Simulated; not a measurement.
Cell of (InP)4/(InAs)4 wurtzite (10-10) superlattice on InAs (InP and InAs held in this type, which need not be the stable form), relaxed at this level with a, b, angles of the cell held:

```
CELL_PARAMETERS angstrom
      4.36776     0.00000     0.00000
      0.00000     7.17174     0.00000
      0.00000     0.00000    29.33224
ATOMIC_POSITIONS crystal
  In 0.00000 0.00775 0.00034
  P  0.00000 0.37633 0.00102
  In 0.50000 0.50614 0.03974
  P  0.50000 0.87659 0.03845
  In 0.50000 0.00555 0.12095
  P  0.50000 0.37648 0.12230
  In 0.00000 0.50545 0.16109
  P  0.00000 0.87634 0.15957
  In 0.00000 0.00545 0.24209
  P  0.00000 0.37634 0.24361
  In 0.50000 0.50555 0.28222
  P  0.50000 0.87648 0.28087
  In 0.50000 0.00614 0.36343
  P  0.50000 0.37659 0.36472
  In 0.00000 0.50775 0.40284
  P  0.00000 0.87633 0.40215
  In 0.00000 0.99534 0.48554
  As 0.00000 0.37168 0.48775
  In 0.50000 0.49738 0.53048
  As 0.50000 0.87227 0.52910
  In 0.50000 0.99788 0.61505
  As 0.50000 0.37229 0.61634
  In 0.00000 0.49804 0.65918
  As 0.00000 0.87247 0.65808
  In 0.00000 0.99804 0.74399
  As 0.00000 0.37247 0.74510
  In 0.50000 0.49788 0.78813
  As 0.50000 0.87229 0.78683
  In 0.50000 0.99738 0.87269
  As 0.50000 0.37227 0.87408
  In 0.00000 0.49534 0.91763
  As 0.00000 0.87168 0.91542
```

Computed with PBE (plane waves to 420 eV, PAW). Scalar-relativistic, without spin–orbit coupling. Its k-point mesh 7×5×1, Fermi–Dirac width 0.01 eV.

Give the plane-averaged electrostatic potential energy of an electron along the normal (the smooth PAW potential), about its mean over the cell.


```csv
z (Å),V (eV)
0.000,-3.68
0.293,-4.22
0.587,-4.39
1.027,-4.07
1.320,-2.97
1.613,-0.38
1.907,2.74
2.347,4.73
2.640,3.99
2.933,1.49
3.227,-1.62
3.667,-3.96
3.960,-4.25
4.253,-4.28
4.546,-4.06
4.986,-2.12
5.280,0.87
5.573,3.63
5.866,4.71
6.160,4.17
6.600,0.27
6.893,-2.54
7.186,-3.89
7.480,-4.23
7.920,-4.22
8.213,-3.85
8.506,-2.41
8.800,0.47
9.240,4.26
9.533,4.70
9.826,3.50
10.120,0.65
10.560,-3.27
10.853,-4.15
11.146,-4.38
11.440,-4.30
11.733,-3.94
12.173,-1.40
12.466,1.79
12.760,4.19
13.053,4.81
13.493,2.71
13.786,0.49
14.079,-0.46
14.373,-0.96
14.813,-2.50
15.106,-2.17
15.399,-1.06
15.693,-0.48
16.133,1.23
16.426,3.63
16.719,4.87
17.013,4.54
17.453,1.32
17.746,-0.16
18.039,-0.75
18.333,-1.55
18.626,-2.68
19.066,-1.48
19.359,-0.71
19.653,-0.09
19.946,1.48
20.386,4.61
20.679,4.84
20.973,3.47
21.266,1.09
21.706,-0.54
21.999,-1.17
22.293,-2.35
22.586,-2.55
23.026,-0.94
23.319,-0.38
23.612,0.70
23.906,2.98
24.199,4.71
24.639,4.24
24.932,1.96
25.226,0.13
25.519,-0.57
25.959,-1.77
26.252,-2.62
26.546,-1.72
26.839,-0.85
27.279,0.06
27.572,1.91
27.866,4.18
28.159,4.81
28.599,2.73
28.892,-0.44
29.186,-2.99
```
